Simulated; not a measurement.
The reference is AlSb in the zinc blende structure (space group F-43m, No. 216; a = 6.1570 Å).

One thing is altered: a hydrostatic pressure of 1.5 GPa.

Levels (PAW): PBEsol (420 eV, no spin-orbit coupling); r2SCAN (500 eV, scalar-relativistic without spin-orbit coupling); HSE06 (420 eV, no spin-orbit coupling).

One geometry, relaxed with PBEsol, under each level:

Notes on the quantities. hole mass: degenerate bands, along [100].

```json
[
 {"level": "PBEsol", "band gap": "1.10 eV", "lowest conduction level above the VBM at special points": "X 1.10 eV; L 1.35 eV; K 1.61 eV; U 1.61 eV", "electron mass": "2.8 mₑ along k, 0.22 mₑ across (off the special points)", "hole mass": "0.096, 0.35, 0.35 mₑ (at Γ)", "pressure": "1.49 GPa"},
 {"level": "r2SCAN", "band gap": "1.46 eV", "lowest conduction level above the VBM at special points": "X 1.47 eV; L 1.81 eV; K 1.97 eV; U 1.97 eV", "electron mass": "2.9 mₑ along k, 0.22 mₑ across (off the special points)", "hole mass": "0.12, 0.34, 0.34 mₑ (at Γ)", "pressure": "2.16 GPa"},
 {"level": "HSE06", "band gap": "1.72 eV", "lowest conduction level above the VBM at special points": "X 1.73 eV; L 2.05 eV; K 2.26 eV; Γ 2.55 eV", "electron mass": "–", "hole mass": "–", "pressure": "–"}
]
```

Single points use the geometry relaxed with PBEsol. Their cutoffs differ, which shifts pressures a little. HSE06 was sampled on its mesh, a few special points and the semilocal edge points, so its gap is an upper bound. Spin-orbit coupling, missing from the scalar runs, can matter with Sb. Load acts through the strain it causes; cell and atoms are relaxed under it. Effective masses come from finite differences of ±0.01 Å⁻¹. Along k means along the line from Γ to the band edge. Stability against distortions was not tested.
